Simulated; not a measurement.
Functionals compared on OH on the 1x1 (111) surface of fcc Pd, one in a 2x2 cell, started at the site 'bridge Pd-Pd (span 2.8 Å)', in the program (plane waves, PAW). The structure was relaxed with PBE; the other rows are single points on it, each with its references at the same level. Cutoff 420 eV (500 eV for r2SCAN).

Set-up: 18 atoms, 6.8 Å thick at the start under the adsorbate (thin: gaps and levels are the slab's own); mesh 6x6x1; 0.1 eV smearing; dipole correction on; 8 atoms held, the rest relaxed; no symmetry held; no spin, no spin-orbit, no U, no dispersion correction. At the end it is bonded to 2 Pd. In PBE it is, or lies within 0.03 eV of, the lowest of the starts that converged. These notes are the PBE run's. Adsorption energies are against H2O(g) − ½ H2(g). A negative adsorption energy means that the adsorbate is more stable on the surface than in its reference.

```tsv
functional	adsorption energy (eV)	work function of the top face (eV)	change of the work function (eV)	rough cost of the single point
PBE	0.66	5.04	-0.20	–
RPBE	0.87	4.89	-0.16	about 2.7 core-minutes (a rough figure)
r2SCAN	[?]	[?]	[?]	about 8 core-minutes (a rough figure)
```

### Question
Fill in the missing entries.

### Answer

- r2SCAN, adsorption energy (eV): 0.42
- r2SCAN, work function of the top face (eV): 5.13
- r2SCAN, change of the work function (eV): -0.10

The program is a code for electronic structure.
